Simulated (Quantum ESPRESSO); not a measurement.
**Relaxation of the atoms of WSe2 (P1, 6 atoms in the cell) at several settings**

```
CELL_PARAMETERS angstrom
      3.31993     0.00000     0.00000
     -1.65996     2.87514     0.00000
      0.00000     0.00000    13.73719
ATOMIC_POSITIONS crystal
  W  0.63986 0.31946 0.75166
  W  0.31764 0.68373 0.24845
  Se 0.38272 0.66013 0.87291
  Se 0.66432 0.33748 0.12528
  Se 0.65995 0.30520 0.36628
  Se 0.33551 0.69400 0.63543
```

Base: Quantum ESPRESSO with PBEsol, GBRV 1.5 ultrasoft (PBESOL) pseudopotentials. Its settings: ecutwfc = 40 Ry; ecutrho = 320 Ry; occupations = fixed; potentials = {W: w_pbesol_v1.2.uspp.F.UPF, Se: se_pbesol_v1.uspp.F.UPF}; K_POINTS = automatic 5 5 1 0 0 0; nbnd = 30; conv_thr = 1e-09 Ry. Starting volume 21.85 Å³ per atom.

Each line gives the change from the base single point and the result:

- atoms moved at random; calculation: scf → relax; tprnfor: true → default; tstress: true → default; forc_conv_thr: default → 0.0012 Ry/bohr: largest force (vector length) 0.028 eV/Å; relaxation steps 7; free energy against the base single point -90.9 meV/atom.
- calculation: scf → relax; tprnfor: true → default; tstress: true → default: largest force (vector length) 0.017 eV/Å; relaxation steps 7; free energy against the base single point -90.9 meV/atom.
- atoms moved at random; calculation: scf → relax; tprnfor: true → default; tstress: true → default; forc_conv_thr: default → 0.00019 Ry/bohr: largest force (vector length) 0.004 eV/Å; relaxation steps 11; free energy against the base single point -90.9 meV/atom.

The starting cell comes from a database of computed structures (which also holds hypothetical and non-ambient phases and stackings), without a prior relaxation at this level. Its atoms were displaced at random from the sites of space group no. 194. In the base run, forces exceed 1 eV/Å.
